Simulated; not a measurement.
We look at the energy of the reaction as written. Reaction: 2 cell B → cell A. A negative value means that the right-hand side lies lower.

Cell A: a slab of TiO2 (rutile, P4₂/mnm) cut along (110), 72 atoms, rectangular cell of 5.93 × 6.57 Å (38.9 Å²), symmetry P2/m, 19.0 Å thick under 16 Å of vacuum, in-plane vectors held at the crystal's; planes from bottom to top: H | H3O2 | O2 | Ti4O4 | O2 × 2 | Ti4O4 | O2 × 2 | Ti4O4 | O2 × 2 | Ti4O4 | O2 × 2 | Ti4O4 | O2 | H3O2 | H; added, foreign or displaced atoms, above the top plane and below the bottom plane and within the planes: H bound to 1 O at 0.98 Å; H bound to 1 O at 0.96 Å; four times H bound to 1 O at 0.97 Å; H2O bound through O to 1 Ti at 2.25 Å; spin state with PBE: run without spin, k-point mesh 4×4×1.
```xyz
72
Lattice="5.9273 0.0000 0.0000 0.0000 6.5670 0.0000 0.0000 0.0000 34.7703" Properties=species:S:1:pos:R:3 pbc="T T T"
Ti     0.0000     3.3282    10.9295
Ti     1.3964     0.0344    10.7495
O      0.0000    -0.0696    12.0352
O      1.4560     4.5230    10.6617
O      0.0000     0.0805     9.5099
O      1.5127     1.9620    10.8110
Ti     0.0000    -0.0096    14.2173
Ti     1.5201     3.2759    14.0967
O      0.0000     3.2666    15.3698
O      1.4805     1.2687    14.0518
O      0.0000     3.2966    12.7767
O      1.4785     5.2795    14.0929
Ti     0.0000     3.2835    17.3851
Ti     1.5428     0.0000    17.3851
O      0.0000    -0.0090    18.6742
O      1.4851     4.5619    17.3756
O      0.0000     0.0090    16.0960
O      1.4851     2.0051    17.3947
Ti     0.0000     0.0096    20.5530
Ti     1.5201     3.2911    20.6736
O      0.0000     3.2704    21.9936
O      1.4785     1.2875    20.6774
O      0.0000     3.3004    19.4005
O      1.4805     5.2983    20.7185
Ti     0.0000     3.2388    23.8408
Ti     1.3964    -0.0344    24.0208
O      0.0000    -0.0805    25.2604
O      1.5127     4.6050    23.9593
O      0.0000     0.0696    22.7350
O      1.4560     2.0440    24.1086
Ti     2.9637     3.2500    10.5667
Ti     4.5310     0.0344    10.7495
O      2.9637    -0.0633    12.0381
O      4.4713     4.5230    10.6617
O      2.9637    -0.0159     9.3863
O      4.4146     1.9620    10.8110
Ti     2.9637    -0.0149    13.9082
Ti     4.4072     3.2759    14.0967
O      2.9637     3.2638    15.3820
O      4.4468     1.2687    14.0518
O      2.9637     3.3028    12.8400
O      4.4489     5.2795    14.0929
Ti     2.9637     3.2835    17.3851
Ti     4.3846     0.0000    17.3851
O      2.9637    -0.0065    18.6541
O      4.4422     4.5619    17.3756
O      2.9637     0.0065    16.1162
O      4.4422     2.0051    17.3947
Ti     2.9637     0.0149    20.8620
Ti     4.4072     3.2911    20.6736
O      2.9637     3.2642    21.9303
O      4.4489     1.2875    20.6774
O      2.9637     3.3032    19.3883
O      4.4468     5.2983    20.7185
Ti     2.9637     3.3169    24.2036
Ti     4.5310    -0.0344    24.0208
O      2.9637     0.0159    25.3840
O      4.4146     4.6050    23.9593
O      2.9637     0.0633    22.7322
O      4.4713     2.0440    24.1086
O      0.0000     3.7868    26.0192
H      0.0000     4.7632    26.1396
H      0.0000     3.3178    26.8622
O      2.9637     3.3881    26.0520
H      2.9637     4.3007    26.3947
H      2.9637     0.7959    25.9664
O      0.0000     2.7802     8.7511
H      0.0000     1.8038     8.6307
H      0.0000     3.2492     7.9081
O      2.9637     3.1789     8.7183
H      2.9637     2.2663     8.3756
H      2.9637     5.7711     8.8038
```

Cell B: a slab of TiO2 (rutile, P4₂/mnm) cut along (110), 36 atoms, rectangular cell of 2.96 × 6.57 Å (19.5 Å²), symmetry Pmmm, 18.5 Å thick under 16 Å of vacuum, in-plane vectors held at the crystal's; planes from bottom to top: H2 | O × 2 | Ti2O2 | O × 2 | Ti2O2 | O × 2 | Ti2O2 | O × 2 | Ti2O2 | O × 2 | Ti2O2 | O × 2 | H2; added, foreign or displaced atoms, above the top plane and below the bottom plane: four times H bound to 1 O at 0.97 Å; spin state with PBE: run without spin, k-point mesh 7×4×1.
```yaml
crystal:
  lattice:
    - [2.96367, 0.00000, 0.00000]
    - [0.00000, 6.56698, 0.00000]
    - [0.00000, 0.00000, 34.77028]
  atoms:
    - { symbol: Ti, position: [0.00000, 0.50000, 0.31500] }
    - { symbol: Ti, position: [0.50000, 0.00000, 0.30656] }
    - { symbol: O, position: [0.00000, 0.00000, 0.34799] }
    - { symbol: O, position: [0.50000, 0.69109, 0.30875] }
    - { symbol: O, position: [0.00000, 0.00000, 0.27376] }
    - { symbol: O, position: [0.50000, 0.30891, 0.30875] }
    - { symbol: Ti, position: [0.00000, 0.00000, 0.40261] }
    - { symbol: Ti, position: [0.50000, 0.50000, 0.40719] }
    - { symbol: O, position: [0.00000, 0.50000, 0.44201] }
    - { symbol: O, position: [0.50000, 0.19860, 0.40519] }
    - { symbol: O, position: [0.00000, 0.50000, 0.36829] }
    - { symbol: O, position: [0.50000, 0.80140, 0.40519] }
    - { symbol: Ti, position: [0.00000, 0.50000, 0.50000] }
    - { symbol: Ti, position: [0.50000, 0.00000, 0.50000] }
    - { symbol: O, position: [0.00000, 0.00000, 0.53690] }
    - { symbol: O, position: [0.50000, 0.69174, 0.50000] }
    - { symbol: O, position: [0.00000, 0.00000, 0.46310] }
    - { symbol: O, position: [0.50000, 0.30826, 0.50000] }
    - { symbol: Ti, position: [0.00000, 0.00000, 0.59739] }
    - { symbol: Ti, position: [0.50000, 0.50000, 0.59281] }
    - { symbol: O, position: [0.00000, 0.50000, 0.63171] }
    - { symbol: O, position: [0.50000, 0.19860, 0.59481] }
    - { symbol: O, position: [0.00000, 0.50000, 0.55799] }
    - { symbol: O, position: [0.50000, 0.80140, 0.59481] }
    - { symbol: Ti, position: [0.00000, 0.50000, 0.68500] }
    - { symbol: Ti, position: [0.50000, 0.00000, 0.69344] }
    - { symbol: O, position: [0.00000, 0.00000, 0.72624] }
    - { symbol: O, position: [0.50000, 0.69109, 0.69125] }
    - { symbol: O, position: [0.00000, 0.00000, 0.65201] }
    - { symbol: O, position: [0.50000, 0.30891, 0.69125] }
    - { symbol: O, position: [0.00000, 0.50000, 0.75084] }
    - { symbol: H, position: [0.00000, 0.62231, 0.76635] }
    - { symbol: H, position: [0.00000, 0.37769, 0.76635] }
    - { symbol: O, position: [0.00000, 0.50000, 0.24916] }
    - { symbol: H, position: [0.00000, 0.37769, 0.23365] }
    - { symbol: H, position: [0.00000, 0.62231, 0.23365] }
```

Plane-wave PAW calculations with the program, its PAW set soft_1, cutoff 420 eV, 500 eV for r2SCAN. The structures are at rest with PBE, within the held lattices; other levels are single points on them. HSE06 runs on coarser k-point meshes, mended by the PBE difference between the two meshes. Neutral cells; Fermi-Dirac smearing of at most 0.05 eV in the solids, energies taken to zero width. The lattices are those relaxed with PBE, so at other levels the solids can be strained, which adds to the spread. Larger cells are relaxed from a start prepared with the learned potential CHGNet, on a coarser mesh till forces fall under 0.03 eV/Å, which some starts already meet. A dispersion term (D3(BJ), or D4 for r2SCAN) was computed beside these levels and is taken off wherever the name lacks it. Static lattices, no vibrational contributions. No structure search was made; lower ones may exist. No correction for cell size. The cells' k-point meshes differ in density, so the last digit is unsettled. Cell A has symmetry P2/m and got no random move, so less symmetric positions, which may lie lower, weren't tried. Cell B has symmetry Pmmm and got no random move, so less symmetric positions, which may lie lower, weren't tried.

Question: Give the value at the level HSE06.

Answer: -0.68 eV, for 2 cell B → cell A.

Question: What do the other levels give, and how wide is the spread?

Answer: 
```tsv
Functional	value (eV)	less HSE06
PBE	-0.62	0.06
r2SCAN	-0.66	0.02
```

The levels span only 0.06 eV, too little to tell them apart.
